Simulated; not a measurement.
Base system: AlHO₂ (space group Cmc2_1, No. 36; a = 2.8685 Å, b = 11.8833 Å, c = 3.7154 Å; layered, stacked along the Cartesian y axis). Axes: x, y, z lie along a, b, c of the conventional cell.

Perturbation: biaxial strain −3.39 %, plane normal [001], relaxed out of plane (Cartesian); in-plane vectors clamped, the third vector and the atoms free.

Levels (PAW): PBEsol (420 eV, without spin-orbit coupling); HSE06 (420 eV, no spin-orbit coupling).

The geometry is relaxed with PBEsol.

| Property | Value |
|---|---|
| PBEsol lowest conduction level above the VBM at special points | Γ 5.86 eV; Y 7.47 eV; Z 8.74 eV |

With HSE06 at the same geometry, the lowest conduction level above the VBM at special points changes from Γ 5.86 eV; Y 7.47 eV; Z 8.74 eV to Γ 7.83 eV; Y 9.48 eV; Z 10.83 eV.

Single points use the geometry relaxed with PBEsol. The levels and masses belong to the bands next to the band gap. Whether these cells are dynamically stable was not tested. No dispersion term is included in the PBEsol runs.
